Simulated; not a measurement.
## As: pressure series

The parent structure is As in the A7 type structure (space group R-3m, No. 166; a = 3.7458 Å, c = 9.7537 Å (hexagonal axes); layered).

Cell and atoms are relaxed at each pressure.

All numbers come from PBEsol-D3(BJ) (PAW; 420 eV plane waves; scalar-relativistic without spin-orbit coupling), earlier PAW set.

Candidates:
(a) pressure 7.5 GPa
(b) pressure 5 GPa
(c) pressure 3 GPa
(d) pressure −2 GPa

Base values:

```
Quantity   Value
---------  -----
c/a ratio  2.604
```

Problem. Order them by c/a ratio, highest first.

Solution. (d) pressure −2 GPa (2.644), (c) pressure 3 GPa (2.562), (b) pressure 5 GPa (2.541), (a) pressure 7.5 GPa (2.522)

Load acts through the strain it causes; cell and atoms are relaxed under it. Stability against distortions was not tested. No other phases were tried under pressure.
